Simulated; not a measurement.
Abridged output:

```
Pseudopotential: Se, paw, valence charge 16
Pseudopotential: Mo, paw, valence charge 14
Crystal: 6 atoms, lattice volume = 123.817 Å³
Basis set: ecut = 500 eV, 3119 PW (Γ), exchange–correlation on 100×100×384 points (64 copies of the dense FFT grid, shifted against one another)
Bands: 52, of which v1, the nominal top of the filled ones, is band 46 counted from 1 (45 counted from 0)
Symmetry: 12 space group operations
k-points: 32 of 363 (time reversal used)
Functional: x = r2scan, c = r2scan + rvv10(b = 11.95, C = 0.0093); τ floored in thin density (d = 2e-4 eV/Å³)
SCF iter   1: F=—  HF=-31845.012763 eV  |F-HF|=—  |Δ(HF+E_count)|=         —  Δρ=4.34e-2  dr2=3.91e0  dr2_τ=7.04e-2  ethr=3.10e-3  ⟨swp⟩=6.2  Hψ=5873  notcnv=0
SCF iter   2: F=—  HF=-31844.444326 eV  |F-HF|=—  |Δ(HF+E_count)|=   5.68e-1  Δρ=2.49e-2  dr2=1.54e0  dr2_τ=2.92e-2  ethr=3.10e-3  ⟨swp⟩=2.0  Hψ=2533  notcnv=0  defer=7
SCF 1 converged in 12 iterations: F = -31844.205179 eV  dr2 = 2.71e-10
SCF converged after 12 iterations
Free energy (F): -31844.205179 eV
Internal energy: -31844.205178 eV  (E = F + TS)
E sigma→0 (E₀):  -31844.205178 eV
Entropy (-TS):   -0.000001 eV (-0.000 meV/atom)
Fermi energy:    12.017351 eV
--- Forces (eV/Å), atoms counted from 1 ---
  atom   1  Se    -0.00000000    -0.00000000     0.00070256
  atom   2  Mo    -0.00000000     0.00000000     0.00000000
  atom   3  Se    -0.00000000    -0.00000000    -0.00070256
  atom   4  Se     0.00000000    -0.00000000     0.00075050
  atom   5  Mo     0.00000000     0.00000000     0.00000000
  atom   6  Se     0.00000000    -0.00000000    -0.00075050
--- Stress (GPa, compression-positive) ---
       -0.003568      -0.000000      -0.000000
        0.000000      -0.003568      -0.000000
       -0.000000      -0.000000      -0.005383
  P = ⅓ Tr σ = -0.0042 GPa (-0.042 kbar)
```

Problem. What was computed, and what are the main results?

Solution. MoSe2, 6 atoms in the cell, with DFT with r2SCAN+rVV10, PAW potentials and a 500 eV plane-wave cutoff, without spin-orbit coupling, earlier PAW set. The last SCF converged to F = -31844.205179 eV, or -5307.3675 eV per atom, at a pressure of 0.00 GPa. The total energy compares only with runs of the same code, potentials and settings.

No phonon test of stability was made. The cell was made from MoSe₂ in the 2H-MoS2 type structure (space group P6_3/mmc, No. 194; layered, stacked along the Cartesian z axis) by this change: the layers are restacked (two layers a cell, both turned the same way, whereas the parent's layers alternate in orientation; second shifted by a/√3 one way, start P-6m2; a/√3 is a third of the long diagonal of a hexagonal layer's cell, and shifts in brackets are in units of the in-plane vectors) and relaxed.
